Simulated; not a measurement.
Consider ZnO in the wurtzite structure (space group P6_3mc, No. 186; a = 3.230 Å, c = 5.215 Å). Axes: x lies along a and z along c of the hexagonal cell.

Perturbation: biaxial strain +4.44 %, plane normal [001], relaxed out of plane (Cartesian); in-plane vectors clamped, the third vector and the atoms free.

Levels (PAW): PBEsol (420 eV, no spin-orbit coupling); r2SCAN (500 eV, without spin-orbit coupling); HSE06 (420 eV, no spin-orbit coupling).

One geometry, relaxed with PBEsol, under each level:

| level | band gap | lowest conduction level above the VBM at special points | electron mass | pressure |
|---|---|---|---|---|
| PBEsol | 0.73 eV | Γ 0.73 eV; A 3.53 eV; M 5.54 eV; L 5.72 eV | 0.14 mₑ out of plane, 0.12 mₑ in plane (at Γ) | -5.59 GPa |
| r2SCAN | 1.26 eV | Γ 1.26 eV; A 4.06 eV; M 6.23 eV; L 6.38 eV | 0.20 mₑ out of plane, 0.18 mₑ in plane (at Γ) | -5.48 GPa |
| HSE06 | ? | ? | – | – |

Q: Give the withheld HSE06 results.

A: 
- HSE06, band gap: 2.52 eV
- HSE06, lowest conduction level above the VBM at special points: Γ 2.52 eV; A 5.38 eV; M 7.63 eV

Single points use the geometry relaxed with PBEsol. Their cutoffs differ, which shifts pressures a little. Effective masses come from finite differences of ±0.01 Å⁻¹. No phonon test of stability was made.
